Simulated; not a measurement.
We look at the energy of the reaction as written. Reaction: 1/4 cell B + 3/8 O2 (gas) → cell A. A negative value means that the right-hand side lies lower.

Cell A: a slab of Co (hcp, P6₃/mmc) cut along (0001), 9 atoms, hexagonal cell of 2.49 Å (5.4 Å²), symmetry P3m1, 15.3 Å thick under 16 Å of vacuum, in-plane vectors held at the crystal's; planes from bottom to top: Co × 8 | O, its two faces unlike (dipole correction applied); added, foreign or displaced atoms, above the top plane: O bound to 3 Co at 1.78 Å; spin state with PBE: parallel moments, net moment 11.8 μB a cell, k-point mesh 21×21×1.
```xyz
9
Lattice="2.4933 0.0000 0.0000 1.2467 2.1593 0.0000 0.0000 0.0000 31.2580" Properties=species:S:1:pos:R:3 pbc="T T T"
Co     2.4933     1.4395     8.0092
Co     0.0000     0.0000     9.9691
Co     2.4933     1.4395    12.0129
Co     0.0000     0.0000    14.0211
Co     2.4933     1.4395    16.0385
Co     0.0000     0.0000    18.0614
Co     2.4933     1.4395    20.0669
Co     0.0000     0.0000    22.2099
O      2.4933     1.4395    23.2601
```

Cell B: a slab of Co (hcp, P6₃/mmc) cut along (0001), 33 atoms, hexagonal cell of 4.99 Å (21.5 Å²), symmetry P3m1, 15.2 Å thick under 16 Å of vacuum, in-plane vectors held at the crystal's; planes from bottom to top: Co4 × 8 | O, its two faces unlike (dipole correction applied); added, foreign or displaced atoms, above the top plane: O bound to 3 Co at 1.85 Å; spin state with PBE: parallel moments, net moment 52.1 μB a cell, k-point mesh 8×8×1.
```xyz
33
Lattice="4.9867 0.0000 0.0000 2.4933 4.3186 0.0000 0.0000 0.0000 31.2580" Properties=species:S:1:pos:R:3 pbc="T T T"
Co     4.9867     1.4396     8.0231
Co     2.4933     1.4395     8.0224
Co     6.2333     3.5988     8.0231
Co     3.7401     3.5988     8.0231
Co     0.0000     0.0000     9.9831
Co     2.4933     0.0001     9.9830
Co     1.2467     2.1593     9.9830
Co     3.7400     2.1593     9.9830
Co     4.9867     1.4397    12.0289
Co     2.4933     1.4395    12.0275
Co     6.2332     3.5987    12.0289
Co     3.7402     3.5987    12.0289
Co     0.0000     0.0000    14.0355
Co     2.4933     0.0002    14.0328
Co     1.2468     2.1592    14.0328
Co     3.7399     2.1592    14.0328
Co     4.9867     1.4386    16.0608
Co     2.4933     1.4395    16.0654
Co     6.2341     3.5993    16.0608
Co     3.7392     3.5993    16.0608
Co     0.0000     0.0000    18.0832
Co     2.4933    -0.0011    18.0668
Co     1.2457     2.1598    18.0668
Co     3.7410     2.1598    18.0668
Co     4.9867     1.4432    20.1130
Co     2.4933     1.4395    20.0875
Co     6.2302     3.5970    20.1130
Co     3.7432     3.5970    20.1130
Co     0.0000     0.0000    22.0233
Co     2.4933    -0.0418    22.1164
Co     1.2105     2.1802    22.1164
Co     3.7762     2.1802    22.1164
O      2.4933     1.4395    23.2209
```

Reference: an isolated O2 molecule (triplet) in a box of 11 × 11 × 13 Å.

Plane-wave PAW calculations with the program, its default PAW set, cutoff 420 eV. The structures are at rest with PBE, within the held lattices. Neutral cells; Fermi-Dirac smearing of at most 0.10 eV in the solids, energies taken to zero width. Larger cells are relaxed from a start prepared with the learned potential CHGNet, on a coarser mesh till forces fall under 0.03 eV/Å, which some starts already meet. A dispersion term (D3(BJ), or D4 for r2SCAN) was computed beside these levels and is taken off wherever the name lacks it. Nuclei at rest; no vibrational terms. Cells are local rest points, mostly with their start's symmetry. The d electrons get no Hubbard U. Spin states are those reached from the starting moments, not proven ground states. No correction for cell size. The cells' k-point meshes differ in density, so the last digit is unsettled. Cell A has symmetry P3m1 and got no random move, so less symmetric positions, which may lie lower, weren't tried. Cell B has symmetry P3m1 and got no random move, so less symmetric positions, which may lie lower, weren't tried.

Give the value at the level PBE.

-0.99 eV, for 1/4 cell B + 3/8 O2 (gas) → cell A.
